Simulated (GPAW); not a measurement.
Worked example: self-consistent single point of LaInPt₄ (F-43m, 6 atoms in the cell) in GPAW.

Computed with LDA (Perdew-Wang 92), GPAW PAW datasets LDA (gpaw-data 1.0.1) (plane waves; GPAW).

```
LaInPt4
1.0
    0.00000     3.85122     3.85122
    3.85122     0.00000     3.85122
    3.85122     3.85122     0.00000
La In Pt
1 1 4
Direct
  0.00000   0.00000   0.00000
  0.75000   0.75000   0.75000
  0.37572   0.37572   0.37572
  0.87284   0.37572   0.37572
  0.37572   0.37572   0.87284
  0.37572   0.87284   0.37572
```

Reference input (self-consistent single point, DFT LDA (Perdew-Wang 92), plane waves, GPAW PAW datasets LDA (gpaw-data 1.0.1)): mode = pw; ecut = 800 eV; xc = LDA; kpts = 4 4 4; mesh shift (steps) = 0 0 0; occupations.name = fermi-dirac; occupations.width = 0.1 eV; nbands = -14; convergence.density = 1e-05 e/electron; convergence.energy = 1e-05 eV/electron; symmetry.symmorphic = false; symmetry.tolerance = 0.0005. This run's input differs from it in these lines:

```diff
@@ -19,3 +19,3 @@
             kpts={'size': (4, 4, 4), 'gamma': True},
-            occupations={'name': 'fermi-dirac', 'width': 0.1},
+            occupations={'name': 'fermi-dirac', 'width': 0.01},
             nbands=-14,
```

Log, with long lists cut:

```
     iter     time        total  log10-change:
                         energy   eigst   dens
iter:   1 --:--:--   -48.544647
iter:   2 --:--:--   -47.574654   -1.13  -1.34
iter:   3 --:--:--   -46.232513   -1.56  -1.39
iter:   4 --:--:--   -45.591645   -1.31  -1.53
iter:   5 --:--:--   -45.341240   -1.85  -1.76
iter:   6 --:--:--   -45.342274   -2.65  -2.30
iter:   7 --:--:--   -45.293793   -2.77  -2.33
iter:   8 --:--:--   -45.293233   -3.66  -2.65
iter:   9 --:--:--   -45.294087c  -3.86  -2.82
iter:  10 --:--:--   -45.293238c  -3.79  -2.79
iter:  11 --:--:--   -45.292194   -4.66  -3.13
iter:  12 --:--:--   -45.292168   -5.96  -3.46
   [... lines left out ...]
iter:  14 --:--:--   -45.292072c  -6.04  -3.77
iter:  15 --:--:--   -45.292064c  -6.42  -3.89
iter:  16 --:--:--   -45.292059c  -6.69  -3.93
iter:  17 --:--:--   -45.292050c  -6.22  -4.00
iter:  18 --:--:--   -45.292048c  -7.15  -4.07
iter:  19 --:--:--   -45.292045c  -6.91  -4.13
iter:  20 --:--:--   -45.292043c  -7.44c -4.37
iter:  21 --:--:--   -45.292040c  -6.90  -4.44
iter:  22 --:--:--   -45.292040c  -7.92c -4.82
iter:  23 --:--:--   -45.292040c  -8.32c -4.88
iter:  24 --:--:--   -45.292040c  -8.05c -4.95
iter:  25 --:--:--   -45.292040c  -7.97c -4.97
iter:  26 --:--:--   -45.292040c  -9.56c -5.47c
Converged after 26 iterations.

Dipole moment: (12.750614, 12.750614, 12.750614) |e|*Ang

Energy contributions relative to reference atoms: (reference = -2391159.908808)

Kinetic:        -19.685677
Potential:      +14.131071
External:        +0.000000
XC:             -37.027128
Entropy (-ST):   -0.003578
Local:           -2.708517
SIC:             +0.000000
--------------------------
Free energy:    -45.293829
Extrapolated:   -45.292040

Showing only first 2 kpts
 Kpt  Band  Eigenvalues  Occupancy
  0    42     10.30580    2.00000
  0    43     11.44906    0.00000
  0    44     11.44906    0.00000
  0    45     11.44906    0.00000

  1    42      9.78184    2.00000
  1    43     10.07572    2.00000
  1    44     11.97447    0.00000
  1    45     11.97447    0.00000

Fermi level: 11.03785

No gap
   [... lines left out ...]
  0 La    0.00000   -0.00000    0.00000
  1 In   -0.00000    0.00000    0.00000
  2 Pt    0.02791    0.02791    0.02791
  3 Pt    0.02791   -0.02791   -0.02791
  4 Pt   -0.02791   -0.02791    0.02791
  5 Pt   -0.02791    0.02791   -0.02791

Stress tensor:
     0.050130     0.000000    -0.000000
     0.000000     0.050130    -0.000000
    -0.000000    -0.000000     0.050130
Stress (GPa, Voigt): [ 8.0317  8.0317  8.0317 -0.     -0.      0.    ]
```

The run converged in 26 iterations. GPAW prints stress with tension positive. Against the reference run the free energy rises by 8.7 meV/atom, the pressure moves little (-7.95 to -8.03 GPa) and the largest force goes from 0.043 to 0.048 eV/Å. A 4×4×4 mesh is coarse for a metal at a width of 0.01 eV, so these shifts mix the effect of the smearing with k-point sampling error; a denser mesh is needed to separate them.

The starting cell comes from a database of computed structures (which also holds hypothetical and non-ambient phases and stackings), without a prior relaxation at this level. Spin polarisation is off. With a pressure of about -8 GPa the cell is away from its equilibrium volume at this level.

Cost on one core of a shared machine: roughly 2 min.
